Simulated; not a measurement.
Start from a 12-atom supercell of RuO2 in the rutile structure (space group P4_2/mnm, No. 136) at its relaxed geometry.

```yaml
crystal:
  lattice:
    - [4.47993, 0.00000, -3.10691]
    - [0.00000, 4.47993, -3.10691]
    - [0.00000, 4.47993, 3.10691]
  atoms:
    - { symbol: Ru, position: [0.50000, 0.75000, 0.75000] }
    - { symbol: Ru, position: [0.50000, 0.25000, 0.25000] }
    - { symbol: Ru, position: [0.00000, 0.00000, 0.00000] }
    - { symbol: Ru, position: [0.00000, 0.50000, 0.50000] }
    - { symbol: O, position: [0.80532, 0.75000, 0.05532] }
    - { symbol: O, position: [0.80532, 0.25000, 0.55532] }
    - { symbol: O, position: [0.30532, 0.19468, 0.50000] }
    - { symbol: O, position: [0.30532, 0.69468, 0.00000] }
    - { symbol: O, position: [0.69468, 0.80532, 0.50000] }
    - { symbol: O, position: [0.69468, 0.30532, 0.00000] }
    - { symbol: O, position: [0.19468, 0.75000, 0.44468] }
    - { symbol: O, position: [0.19468, 0.25000, 0.94468] }
```

Method: r2SCAN, spin-orbit coupling left out.

One neutral defect a cell, atoms relaxed at fixed cell.

One change was made to it. Results:

```json
[
 {"quantity": "largest displacement of a host atom from its site in the perfect cell", "base": "–", "after": "0.08 Å"},
 {"quantity": "pressure", "base": "0.0 GPa", "after": "11.3 GPa"}
]
```

Problem. Name the change that was made.
(A) Ga on a Ru site
(B) Ru on a O site (antisite)
(C) Li interstitial (started 1.70 Å from the nearest host atom)
(D) Fe on a Ru site, symmetric start

Solution. C, Li interstitial (started 1.70 Å from the nearest host atom). For comparison, the pressure in the other runs: Ru on a O site (antisite) gives 22.8 GPa; Ga on a Ru site gives -2.6 GPa; Fe on a Ru site, symmetric start gives -0.3 GPa.

In so small a cell the defect repeats every few ångströms: this is an ordered compound, not a dilute defect. Defects with a symmetric start kept the site's symmetry and may sit on a saddle; the others started slightly shaken. Seeded moments were not kept for the base. No Hubbard U is applied and the magnetic state is the run's own (FeRu3O8 magnetic); other magnetic orders, which need larger cells, were not tried and can change the gap. Spin-polarised in the final run: Fe on a Ru site; the other runs are not.
